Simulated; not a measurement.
The parent structure is PbSe in the rock salt structure (space group Fm-3m, No. 225; a = 6.218 Å).

Structures relaxed with PBE, PAW, 420 eV (scalar-relativistic without spin-orbit coupling), earlier PAW set.

Base:

Simulated powder pattern, Cu Kα1, λ = 1.54056 Å (kinematic, ideal powder, no thermal factors, no anomalous dispersion; the 14 strongest lines at most, above 2 %, up to 2θ = 90°):

```csv
2θ (°),I/Imax (%),hkl
24.78,36,(111)
28.69,100,(200)
41.02,77,(220)
48.52,19,(311)
50.83,28,(222)
59.41,13,(400)
65.37,8.3,(331)
67.29,37,(420)
74.73,27,(422)
80.14,6.5,(333)
88.98,9.2,(440)
```

Now apply this change: a hydrostatic pressure of 60 GPa, with the rock salt structure kept.

Problem. Predict the new powder pattern.

Solution. 
Simulated powder pattern, Cu Kα1, λ = 1.54056 Å (kinematic, ideal powder, no thermal factors, no anomalous dispersion; the 14 strongest lines at most, above 2 %, up to 2θ = 90°):

| 2θ (°) | d (Å) | I/Imax (%) | hkl |
|---|---|---|---|
| 29.05 | 3.072 | 37 | (111) |
| 33.66 | 2.660 | 100 | (200) |
| 48.35 | 1.881 | 73 | (220) |
| 57.40 | 1.604 | 18 | (311) |
| 60.20 | 1.536 | 26 | (222) |
| 70.78 | 1.330 | 12 | (400) |
| 78.26 | 1.221 | 7.8 | (331) |
| 80.70 | 1.190 | 34 | (420) |

The indices refer to the base's conventional cell; one index is shown for lines that coincide.

A case with no gap was solved on a k-mesh chosen for an insulator, which is coarse for it. Load acts through the strain it causes; cell and atoms are relaxed under it. Whether these cells are dynamically stable was not tested. No other phases were tried under pressure: real PbSe leaves the rock salt structure well below 60 GPa, so this pattern is that of a hypothetical compressed rock salt phase. All final runs are without spin polarisation.
